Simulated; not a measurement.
A self-consistent single point of SiS₂ (Ibam, 6 atoms in the cell) with the unnamed code.

Method of the run: HSE06, PAW files made with PBE (plane waves; the unnamed code).

```xyz
6
Lattice="-2.8258 4.8270 2.7272 2.8258 -4.8270 2.7272 2.8258 4.8270 -2.7272" Properties=species:S:1:pos:R:3 pbc="T T T"
Si     0.0000     0.0000     4.0908
Si     0.0000     0.0000     1.3636
S      1.6874     3.7144     2.7272
S      1.1385     1.1126     0.0000
S      1.6874     5.9396     0.0000
S      1.1385    -1.1126     2.7272
```

Reference input (self-consistent single point, DFT, HSE06, plane waves, PAW files made with PBE): basis.ecutwfc = 420 eV; kpoints.mp_grid.grid = 4 4 4; kpoints.mp_grid.shift = 0.5 0.5 0.5; hamiltonian.xc = hse06; hamiltonian.pseudopotentials = {kind: paw} (the program's default PAW files); scf.occupations.method = fixed. This run's input differs from it in these lines:

Unnamed-code input:
```diff
@@ -14,3 +14,3 @@
 basis:
-  ecutwfc: 420.0 eV
+  ecutwfc: 295.0 eV
 kpoints:
```

Output, abridged:

```
   [... inner SCF lines left out ...]
SCF 1 stopped early in 5 iterations: F = -4883.565252 eV  dr2 = 6.47e-5
Functional: x = pbe(κ = 0.804, μ = 0.2195149727645171) + 0.25 (exact − pbe) at short range (hse, ω = 0.20786987370883472 Å⁻¹), c = pbe(β = 0.06672455060314922); HSE06 as pw.x's `hse` composes it (authors' and Libxc's form: `xc: wpbeh`)
Exchange kernel: α = 0.2500, screened, ω = 0.2079 Å⁻¹, Wigner–Seitz truncation, v(0) = 1046.5131 eV·Å³, q-mesh 4×4×4, nearest image of the exchange supercell L = 21.82 Å, pair-density grid 20×20×20, without the augmentation charges, whose exchange [...]
SCF 2 stopped early in 6 iterations: F = -4886.955348 eV  dr2 = 2.75e-7
hybrid outer 1: dexx = +9.936e-3 eV, tail = 9.80e-6 eV
Exchange kernel: α = 0.2500, screened, ω = 0.2079 Å⁻¹, Wigner–Seitz truncation, v(0) = 1046.5131 eV·Å³, q-mesh 4×4×4, nearest image of the exchange supercell L = 21.82 Å, pair-density grid 20×20×20, without the augmentation charges, whose exchange [...]
SCF 3 converged in 4 iterations: F = -4886.955201 eV  dr2 = 1.55e-9
hybrid outer 2: dexx = +1.660e-7 eV, tail = 5.67e-9 eV, Δε = 7.17e-4 eV (about 1.85e-5 eV left of the loop's levels), ΔF = 2.01e-3 eV/Å (tail 2.45e-4)
hybrid SCF converged: 2 outer / 10 inner (+5 warm-up), last move |dexx| = 1.66e-7 eV, tail = 5.67e-9 eV
Stability not checked (fock_operator)
Free energy (F): -4886.955201 eV
Frozen-core exchange: fock
Internal energy: -4886.955201 eV  (E = F + TS)
E sigma→0 (E₀):  -4886.955201 eV
Fermi energy:    2.099606 eV
--- Forces (eV/Å), atoms counted from 1 ---
  atom   1  Si     0.00000000     0.00000000    -0.00000000
  atom   2  Si    -0.00000000     0.00000000     0.00000000
  atom   3  S     -0.58867392    -0.56605447     0.00000000
  atom   4  S      0.58867392     0.56605447     0.00000000
  atom   5  S     -0.58867392     0.56605447    -0.00000000
  atom   6  S      0.58867392    -0.56605447     0.00000000
--- Stress (GPa, compression-positive) ---
        3.806089      -0.000000      -0.000000
       -0.000000       3.801064       0.000000
       -0.000000       0.000000       5.380560
  P = ⅓ Tr σ = 4.3292 GPa (43.292 kbar)
  The stress holds the Pulay correction. Without it, at fixed plane waves, as pw.x and ABINIT print it: P = 3.5002 GPa
```

The run converged, with 15 iterations in all over 3 SCF loops. Against the reference run the free energy goes up by 18.8 meV/atom, the pressure stays at 4.33 GPa, the largest force hardly changes (0.820 to 0.817 eV/Å) and the gap on the mesh hardly changes (4.088 to 4.096 eV).

The starting cell comes from a database of computed structures (which also holds hypothetical and non-ambient phases and stackings), without a prior relaxation at this level. Its lattice was rescaled by a random factor within 2.5 % of one. The unnamed code's pressure includes its estimate of the finite-basis (Pulay) stress. Without the estimate this run gives 3.50 GPa. The cutoff lies below the one recommended for these files. The shifted mesh does not hold Γ, so a gap read on it misses any band edge there.
